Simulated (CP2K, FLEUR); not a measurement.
A FLEUR input for a self-consistent single point of WSi₂ (P1, 3 atoms in the cell) (DFT, PBE, all-electron FLAPW (FLEUR), scalar-relativistic valence):

Input of the input generator:

```
WSi2 crystal
&input film=f /
-3.0330104300 3.0330104300 7.3982777779
3.0330104300 -3.0330104300 7.3982777779
3.0330104300 3.0330104300 -7.3982777779
1.0
1.0 1.0 1.0

3
14 0.6669730000 0.6832140000 0.0253420000
14 0.3639920000 0.3030030000 -0.0203880000
74 -0.0309660000 0.0137840000 -0.0049530000

&comp jspins=1 /
&kpt div1=7 div2=7 div3=9 /
&end /
```

```xml
<?xml version="1.0" encoding="UTF-8" standalone="no"?>
<fleurInput fleurInputVersion="0.39">
   <comment>
      WSi2 crystal                                                                                        
   </comment>
   <calculationSetup>
      <cutoffs Kmax="4.0" Gmax="16.0" GmaxXC="16.0" numbands="0"/>
      <scfLoop itmax="60" minDistance="0.00001" maxIterBroyd="15" imix="Anderson" alpha="0.05" precondParam="0.0" spinf="2.0"/>
      <coreElectrons ctail="T" frcor="F" kcrel="0" coretail_lmax="0"/>
      <xcFunctional name="pbe" relativisticCorrections="F"/>
      <magnetism jspins="1"/>
      <soc l_soc="F" theta="0.0" phi="0.0" spav="F"/>
      <expertModes spex="0" secvar="F"/>
      <geometryOptimization l_f="T" forcealpha="1.0" forcemix="BFGS" epsdisp="0.00001" epsforce="0.00001"/>
      <ldaU l_linMix="F" mixParam="0.05" spinf="1.0"/>
   </calculationSetup>
   <cell>
      <bzIntegration valenceElectrons="22.0" mode="gauss" fermiSmearingEnergy="0.00499791">
         <kPointListSelection listName="default-1"/>
         <!-- k-points included here -->
         <xi:include xmlns:xi="http://www.w3.org/2001/XInclude" href="kpts.xml"> </xi:include>
      </bzIntegration>
      <!-- symmetry operations included here -->
      <xi:include xmlns:xi="http://www.w3.org/2001/XInclude" href="sym.xml"> </xi:include>
      <bulkLattice scale="1.0">
         <bravaisMatrix>
            <row-1>   -3.0330104300000000     3.0330104300000000     7.3982777778999997</row-1>
            <row-2>    3.0330104300000000    -3.0330104300000000     7.3982777778999997</row-2>
            <row-3>    3.0330104300000000     3.0330104300000000    -7.3982777778999997</row-3>
         </bravaisMatrix>
      </bulkLattice>
   </cell>
   <atomSpecies>
      <species name="Silicon (Si)" element="Si" atomicNumber="14">
         <mtSphere radius="1.64" gridPoints="565" logIncrement="0.02"/>
         <atomicCutoffs lmax="6" lnonsphr="4"/>
         <electronConfig flipSpins="F">
            <coreConfig>(1s1/2) (2s1/2) (2p1/2) (2p3/2)</coreConfig>
            <valenceConfig>(3s1/2) (3p1/2) (3p3/2)</valenceConfig>
            <stateOccupation state="(3p1/2)" spinUp="0.3333333333333" spinDown="0.3333333333333"/>
            <stateOccupation state="(3p3/2)" spinUp="0.6666666666667" spinDown="0.6666666666667"/>
         </electronConfig>
         <energyParameters s="3" p="3" d="3" f="4"/>
      </species>
      <species name="Tungsten (W)" element="W" atomicNumber="74">
         <mtSphere radius="2.51" gridPoints="867" logIncrement="0.015"/>
         <atomicCutoffs lmax="10" lnonsphr="8"/>
         <electronConfig flipSpins="F">
            <coreConfig>(1s1/2) (2s1/2) (2p1/2) (2p3/2) (3s1/2) (3p1/2) (3p3/2) (4s1/2) (3d3/2) (3d5/2) (4p1/2) (4p3/2) (4d3/2) (4d5/2) (4f5/2) (4f7/2)</coreConfig>
            <valenceConfig>(5s1/2) (5p1/2) (5p3/2) (6s1/2) (5d3/2) (5d5/2)</valenceConfig>
            <stateOccupation state="(5d3/2)" spinUp="0.8" spinDown="0.8"/>
            <stateOccupation state="(5d5/2)" spinUp="1.2" spinDown="1.2"/>
         </electronConfig>
         <energyParameters s="6" p="6" d="5" f="5"/>
         <lo type="SCLO" l="0" n="5" eDeriv="0"/>
         <lo type="SCLO" l="1" n="5" eDeriv="0"/>
      </species>
   </atomSpecies>
   <atomGroups>
      <atomGroup species="Silicon (Si)">
         <relPos label="                   1">-.3330270000 -.3167860000 .0253420000</relPos>
         <force calculate="T" relaxXYZ="TTT"/>
      </atomGroup>
      <atomGroup species="Silicon (Si)">
         <relPos label="                   2">.3639920000 .3030030000 -.0203880000</relPos>
         <force calculate="T" relaxXYZ="TTT"/>
      </atomGroup>
      <atomGroup species="Tungsten (W)">
         <relPos label="                   3">-.0309660000 .0137840000 -.0049530000</relPos>
         <force calculate="T" relaxXYZ="TTT"/>
      </atomGroup>
   </atomGroups>
   <output dos="F" band="F" slice="F">
      <checks vchk="F" cdinf="F"/>
      <bandDOS minEnergy="-.5*Htr" maxEnergy="0.5*Htr" sigma="0.015" storeEVData="T"/>
      <vacuumDOS vacdos="F" integ="F" star="F" nstars="0" locx1="0.0" locy1="0.0" locx2="0.0" locy2="0.0" nstm="0" tworkf="0.0"/>
      <unfoldingBand unfoldBand="F" supercellX="1" supercellY="1" supercellZ="1"/>
      <plotting iplot="0" polar="F">
         <plot TwoD="T" vec1="  1.0  0.0  0.0" vec2="  0.0  1.0  0.0" vec3="  0.0  0.0  1.0" zero="  0.0  0.0  0.0" file="plot"/>
      </plotting>
      <chargeDensitySlicing numkpt="0" minEigenval="0.0" maxEigenval="0.0" nnne="0" pallst="F"/>
      <specialOutput eonly="F"/>
      <magneticCircularDichroism mcd="F" energyLo="-10.0" energyUp="0.0"/>
   </output>
  <!-- We include the file relax.xml here to enable relaxations (see documentation) -->
  <xi:include xmlns:xi="http://www.w3.org/2001/XInclude" href="relax.xml"> <xi:fallback/> </xi:include>
</fleurInput>
```

### Question
Give the CP2K input for the same structure, mesh, smearing and functional.

### Answer
One input that does it (others would too):

```
&GLOBAL
  PROJECT scf
  RUN_TYPE ENERGY_FORCE
  PRINT_LEVEL LOW
&END GLOBAL
&FORCE_EVAL
  METHOD Quickstep
  STRESS_TENSOR ANALYTICAL
  &DFT
    BASIS_SET_FILE_NAME BASIS_MOLOPT
    POTENTIAL_FILE_NAME GTH_POTENTIALS
    &QS
      METHOD GPW
      EPS_DEFAULT 1E-11
    &END QS
    &MGRID
      CUTOFF 500
      REL_CUTOFF 50
      NGRIDS 5
    &END MGRID
    &SCF
      SCF_GUESS ATOMIC
      EPS_SCF 1E-7
      MAX_SCF 100
      ADDED_MOS 5
      &DIAGONALIZATION
        ALGORITHM STANDARD
      &END DIAGONALIZATION
      &MIXING
        METHOD BROYDEN_MIXING
        ALPHA 0.2
        NBUFFER 12
      &END MIXING
      &SMEAR ON
        METHOD GAUSSIAN
        SIGMA [eV] 0.136
      &END SMEAR
    &END SCF
    &KPOINTS
      SCHEME MONKHORST-PACK 7 7 9
    &END KPOINTS
    &XC
      &XC_FUNCTIONAL PBE
      &END XC_FUNCTIONAL
    &END XC
    &PRINT
      &MO
        EIGENVALUES T
        OCCUPATION_NUMBERS T
        NDIGITS 8
        FILENAME mo
        &EACH
          QS_SCF 0
        &END EACH
        ADD_LAST NUMERIC
      &END MO
      &MULLIKEN OFF
      &END MULLIKEN
    &END PRINT
  &END DFT
  &SUBSYS
    &CELL
      A 4.52540300 0.00000000 0.00000000
      B 2.24845700 3.92730400 0.00000000
      C -3.38693000 -1.96365200 2.26981300
      PERIODIC XYZ
    &END CELL
    &COORD
      Si       4.46866734     2.63342621     0.05752160
      Si       2.39755243     1.23001983    -0.04627695
      W       -0.09236543     0.06385993    -0.01124238
    &END COORD
    &KIND Si
      BASIS_SET DZVP-MOLOPT-SR-GTH-q4
      POTENTIAL GTH-PBE-q4
    &END KIND
    &KIND W
      BASIS_SET DZVP-MOLOPT-SR-GTH-q14
      POTENTIAL GTH-PBE-q14
    &END KIND
  &END SUBSYS
  &PRINT
    &FORCES ON
    &END FORCES
    &STRESS_TENSOR ON
    &END STRESS_TENSOR
  &END PRINT
&END FORCE_EVAL
```

Basis settings and potentials, where a program has them, do not carry over. This input uses DFT PBE, GPW, DZVP-MOLOPT-SR-GTH basis, GTH-PBE potentials (GTH_POTENTIALS).

The starting cell has typed, rounded lattice constants, without a prior relaxation at this level. Its atoms were displaced at random from the sites of space group no. 139.
